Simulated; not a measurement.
A run: BAs with a change (uniaxial strain ε_zz = −1.00 %); PBE, no SOC.

Input:

Input:
```yaml
crystal:
  lattice:
    - [0, 2.4046330695, 2.3805867388]
    - [2.4046330695, 0, 2.3805867388]
    - [2.4046330695, 2.4046330695, 0]
  atoms:
    - { symbol: B, position: [0, 0, 0] }
    - { symbol: As, position: [0.25, 0.25, 0.25] }
basis: { ecutwfc: 420, ecutrho_ratio: 4, xc_grid: 2, fft_grid_basis: typed }
kpoints: { mp_grid: { grid: [12, 12, 12] } }
hamiltonian:
  xc: pbe
  dispersion: none
  pseudopotentials: { kind: paw }
scf: { occupations: { method: fermi_dirac, width: 0.05 }, convergence: { dr2_threshold: 0.0000000002 } }
relax: { f_tol: 0.005, max_steps: 50 }
output: { forces: true, stress: true }
checkpoint: { write: state.ck, write_every: 1000 }
```

Output (explanatory and most iteration lines left out):

```
Relaxation: its limit of steps is 50 (relax.max_steps)
Pseudopotential: B, paw, valence charge 3
Pseudopotential: As, paw, valence charge 15
Crystal: 2 atoms, lattice volume = 27.530 Å³
Basis set: ecut = 420 eV, 535 PW (Γ), exchange–correlation on 48×48×48 points (8 copies of the dense FFT grid, shifted against one another)
Bands: 13, of which v1, the nominal top of the filled ones, is band 9 counted from 1 (8 counted from 0)
Symmetry: 8 space group operations
Space group: I-4m2 (ITA 119), of the structure as read, at distance tolerance 3.0e-5 Å
k-points: 163 of 1728 (time reversal used)
Functional: x = pbe(κ = 0.804, μ = 0.2195149727645171), c = pbe(β = 0.06672455060314922)
SCF iter   1: F=—  HF=-5012.102915 eV  |F-HF|=—  |Δ(HF+E_count)|=         —  Δρ=7.65e-4  dr2=9.00e-5  ethr=1.77e-3  ⟨swp⟩=5.4  Hψ=12164  notcnv=0
SCF iter   2: F=—  HF=-5012.102939 eV  |F-HF|=—  |Δ(HF+E_count)|=   2.34e-5  Δρ=4.32e-4  dr2=3.10e-5  ethr=5.00e-7  ⟨swp⟩=2.9  Hψ=5046  notcnv=0
SCF 1 converged in 7 iterations: F = -5012.102983 eV  dr2 = 3.96e-11
relax step   1: F+E_penalty+E_count = -5012.10298315 eV  Δ(F+E_penalty+E_count) = +0.000e0 eV  max|allowed force component| = 1.357e-16 eV/Å  Δτ_max = 0.0000 Å  (7 SCF iters, accepted)
SCF converged after 7 iterations
Free energy (F): -5012.102983 eV
Internal energy: -5012.102983 eV  (E = F + TS)
E sigma→0 (E₀):  -5012.102983 eV
Entropy (-TS):   -0.000000 eV (-0.000 meV/atom)
Fermi energy:    11.538505 eV
--- Forces (eV/Å), atoms counted from 1 ---
  atom   1  B      0.00000000     0.00000000    -0.00000000
  atom   2  As     0.00000000     0.00000000    -0.00000000
--- Stress (GPa, compression-positive) ---
        0.673414      -0.000000       0.000000
       -0.000000       0.673414       0.000000
        0.000000       0.000000       2.705712
  P = ⅓ Tr σ = 1.3508 GPa (13.508 kbar)
--- Relaxed structure (1 steps of the walk, 1 accepted, 0 SCFs on fresh bases) ---
  atoms:
    - { symbol: B, position: [0.0, 0.0, 0.0] }
    - { symbol: As, position: [0.25, 0.25, 0.25] }
```

No phonon test of stability was made. The cell was made from BAs in the zinc blende structure (space group F-43m, No. 216) by this change: uniaxial strain ε_zz = −1.00 %.
